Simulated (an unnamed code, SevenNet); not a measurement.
For CsCl-type FeAl, the machine-learned potential SevenNet-0 (trained on PBE and PBE+U data) gives:

```
Item                                      Value
-------------------------------  --------------
equilibrium lattice constant a          2.871 Å
zone-centre TO phonon frequency        227 cm⁻¹
elastic constant C11                    256 GPa
elastic constant C44                    140 GPa
Voigt–Reuss–Hill shear modulus         91.1 GPa
enthalpy of formation            -0.370 eV/atom
```

Problem. What does r²SCAN (unnamed code, plane waves, PAW) give for the same quantities?

Solution. 
- lattice constant a: 2.843 Å (drops by 1.0 %)
- zone-centre TO phonon frequency: 368 cm⁻¹ (increases by 62 %)
- elastic constant C11: 296 GPa (grows by 16 %)
- elastic constant C44: 162 GPa (grows by 16 %)
- Voigt–Reuss–Hill shear modulus: 119 GPa (increases by 31 %)
- formation enthalpy: -0.069 eV/atom (moves by +0.301 eV/atom)

For comparison: lattice constant a 2.910 Å (measured, room temperature, no zero-point or thermal correction; as tabulated in Liu et al. (2023), doi:10.1107/s2414314623010659); formation enthalpy -0.260 eV/atom (measured, 298 K, copied from a table, unchecked, no zero-point or thermal correction; as tabulated in Wang et al. (2021), doi:10.1038/s41598-021-94550-5).

Changes are worked out from the printed values.

Unless a cell is named, each level is at its own relaxed cell (SevenNet-0 11.83, r²SCAN 11.49 Å³/atom).

The crystal itself was run without spin with r²SCAN; a magnetic state was not tried in these runs.

The unnamed code's density-functional and Hartree–Fock values are scalar-relativistic unless marked +SOC, with PAW data made under PBE.
